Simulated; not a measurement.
Troubleshooting the program: a failed run on NaLiYb₂F₈ (P1, 24 atoms in the cell). The aim is a self-consistent single point with DFT, PBEsol, plane waves, default PAW files made with PBE.

Cell that was meant: a = 6.6051 Å, b = 6.6051 Å, c = 6.9674 Å, α = 90.00°, β = 90.00°, γ = 76.82°.

Part of the input:

Input:
```yaml
    - [5.175800, 4.103450, 0.000000]
    - [0.000000, 0.000000, 6.967400]
  atoms:
    - { symbol: Yb, position_ang: [0.445937, 0.928332, 0.252060], spin: 1.0 }
    - { symbol: Yb, position_ang: [0.079744, 0.553715, 0.240779], spin: 1.0 }
    - { symbol: Yb, position_ang: [0.544981, 0.074593, 0.755559], spin: 1.0 }
    - { symbol: Yb, position_ang: [0.916469, 0.443082, 0.748584], spin: 1.0 }
    - { symbol: Na, position_ang: [0.341002, 0.658801, 0.757329] }
    - { symbol: Na, position_ang: [0.650712, 0.330402, 0.255947] }
    - { symbol: F, position_ang: [0.081933, 0.911458, 0.245092] }
    - { symbol: F, position_ang: [0.916236, 0.074703, 0.745003] }
    - { symbol: F, position_ang: [0.693826, 0.745022, 0.742585] }
    - { symbol: F, position_ang: [0.261088, 0.306142, 0.753211] }
    - { symbol: F, position_ang: [0.309482, 0.255300, 0.245364] }
    - { symbol: F, position_ang: [0.747572, 0.700336, 0.250638] }
    - { symbol: F, position_ang: [0.653372, 0.063965, 0.449376] }
    - { symbol: F, position_ang: [0.935350, 0.342851, 0.045358] }
    - { symbol: F, position_ang: [0.344682, 0.922402, 0.558388] }
    - { symbol: F, position_ang: [0.063435, 0.664242, 0.953990] }
    - { symbol: F, position_ang: [0.398723, 0.622838, 0.249210] }
    - { symbol: F, position_ang: [0.610211, 0.388576, 0.760004] }
    - { symbol: F, position_ang: [0.653776, 0.069857, 0.052506] }
    - { symbol: F, position_ang: [0.932690, 0.345305, 0.448917] }
    - { symbol: F, position_ang: [0.343042, 0.936005, 0.942613] }
    - { symbol: F, position_ang: [0.066954, 0.663938, 0.547045] }
    - { symbol: Li, position_ang: [0.005994, -0.005810, 0.000230] }
    - { symbol: Li, position_ang: [0.002795, 0.003948, 0.500204] }
basis:
  ecutwfc: 420.0
kpoints:
```

The program printed (abridged):

```
SCF iter   1: F=—  HF=48457.838971 eV  |F-HF|=—  |Δ(HF+E_count)|=         —  Δρ=4.38e-1 (↑4.01e-1 ↓4.38e-1)  dr2=6.20e2  dr2_m=3.37e0  M=0.192 μB ∫|m|=0.261 μB  β_m=0.30  ethr=3.10e-3  ⟨swp⟩=85.8  Hψ=100130  notcnv=3  defer=438
Mixer restart at iter 1: flushing history
all-band conjugate gradients solve this SCF's bands
preconditioner: auto → LDOS
   [... lines left out ...]
SCF iter  13: F=—  HF=33680.173192 eV  |F-HF|=—  |Δ(HF+E_count)|=   3.97e-6  Δρ=3.17e-6 (↑3.17e-6 ↓3.08e-6)  dr2=1.19e-7  dr2_m=3.64e-10  M=0.000 μB ∫|m|=0.000 μB  β_m=0.75  ethr=4.88e-10  ⟨swp⟩=18.1  Hψ=17735  notcnv=0  defer=393
SCF iter  14: F=33680.173191 eV  HF=33680.173191 eV  |F-HF|=5.27e-9  |Δ(HF+E_count)|=   9.78e-7  Δρ=1.14e-6 (↑1.14e-6 ↓1.01e-6)  dr2=1.32e-8  dr2_m=1.02e-10  M=0.000 μB ∫|m|=0.000 μB  ethr=4.31e-11  ⟨swp⟩=324.6  Hψ=247619  notcnv=0
Error: refused after 14 iterations: one_centre_occupation = 1.34e1 (threshold 2.00e0); read on the Na atom at site 4 (counted from 0), in its partial waves of l = 1. The loop had accepted its state. The figure is how many electrons the atom's PAW partial-wave expansion lays in one spin orbital inside its sphere. Of a state that the partial waves describe, at an atom whose sphere does not reach far into another's, it is at most what a level can hold: about one, and more with the corrected tetrahedra; the threshold leaves room over one. Most likely the run has filled a ghost state, a level that the dataset's projectors bind and the atom lacks (a dataset that is sound under one [...]
```

Question: Find the mistake and give the fix.

Answer: The fault is this: fractional positions typed under position_ang. Numbers meant as fractions of the cell vectors were read as lengths, or the reverse, so the atoms sit in the wrong places. To fix it, make label and numbers agree, by changing either. The run ended without a result after 14 iterations.

On the sound input: the starting cell comes from a database of published, mostly measured structures (it also holds non-ambient and calculated ones), without a prior relaxation at this level. Its atoms were displaced at random from the sites of space group no. 15. Spin-orbit coupling is off. The magnetic order is the one reached from the typed start; others were not searched systematically. With U or open f shells several self-consistent states can exist. The f electrons are in the valence without U or exact exchange, which can misplace them near the Fermi level. Spin-orbit terms, which matter for f shells, are left out. Forces in this geometry exceed 1 eV/Å. Without a gap this mesh is coarse (it stands for a supercell whose shortest vector is 14 Å).
